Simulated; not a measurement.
Start from Mg in the hcp (Mg type) structure (space group P6_3/mmc, No. 194; a = 3.1862 Å, c = 5.2235 Å).

(Cell as relaxed with PBE.)

Levels (PAW, earlier PAW set): PBE (420 eV, no SOC); r2SCAN (500 eV, without spin-orbit coupling).

Each level relaxes its own structure.

| base | PBE | r2SCAN |
|---|---|---|
| volume per atom | 22.96 Å³ | 22.63 Å³ |
| lattice parameter a | 3.186 Å | 3.175 Å |
| band gap | zero | zero |

Perturbation: full substitution Mg → Li, then cell and atoms are relaxed.

```csv
quantity,PBE,r2SCAN
volume per atom,20.23 Å³,20.98 Å³
c/a ratio,1.624,1.631
```

PBE's volume per atom lies 0.75 Å³ below r2SCAN's (3.6 %); the c/a ratios differ by only 0.007, which may come from the k-meshes (17×17×10 for PBE, 17×17×9 for r2SCAN) as much as from the functional. Neither level is exact; r2SCAN is the comparison here, not a measurement.

Stability against distortions was not tested. This is not the structure that Li has at room temperature and ambient pressure.
